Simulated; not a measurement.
# Refining one setting for SnS₂ (P6_3mc, 6 atoms in the cell)

```
CELL_PARAMETERS angstrom
      3.74716     0.00000     0.00000
     -1.87358     3.24514     0.00000
      0.00000     0.00000    12.57833
ATOMIC_POSITIONS crystal
  Sn 0.33333 0.66667 0.62501
  Sn 0.66667 0.33333 0.12501
  S  0.66667 0.33333 0.74340
  S  0.33333 0.66667 0.24340
  S  0.00000 0.00000 0.00659
  S  0.00000 0.00000 0.50659
```

Computed with HSE06, default PAW files made with PBE (plane waves).

The starting cell comes from a database of computed structures (which also holds hypothetical and non-ambient phases and stackings), without a prior relaxation at this level. Its lattice was rescaled by a random factor within 2.5 % of one. In the base run, with a pressure of about -5 GPa the cell is away from its equilibrium volume at this level. The program's pressure includes its estimate of the finite-basis (Pulay) stress.

Held fixed: basis.ecutwfc = 420 eV; hamiltonian.xc = hse06; hamiltonian.pseudopotentials = {kind: paw} (the program's default PAW files); scf.occupations.method = gaussian; scf.occupations.width = 0.01 eV.

The k-point mesh, kpoints.mp_grid.grid, was changed from run 1 to run 5 over 4 4 1, 6 6 1, 5 5 2, 6 6 2, 8 8 2. Run 3 is finer than run 2 along the c axis but coarser in the plane, and its odd in-plane mesh misses the zone-edge point M, so its gap comes out too wide. Energies are per atom, relative to the last run.

```
run  ΔF (meV/atom)  pressure (GPa)  largest force (eV/Å)  gap on the mesh (eV)  k-points  iterations
---  -------------  --------------  --------------------  --------------------  --------  ----------
1             22.1           -4.59                 0.821                 2.149         4          18
2              4.0           -4.80                 0.793                 2.102         7          18
3              4.5           -4.78                 0.780                 2.309        10          16
4             1.15           -4.82                 0.774                 2.102        14          16
5             0.00           -4.83                 0.771                 2.112        20          16
```

Keys are those of the program.
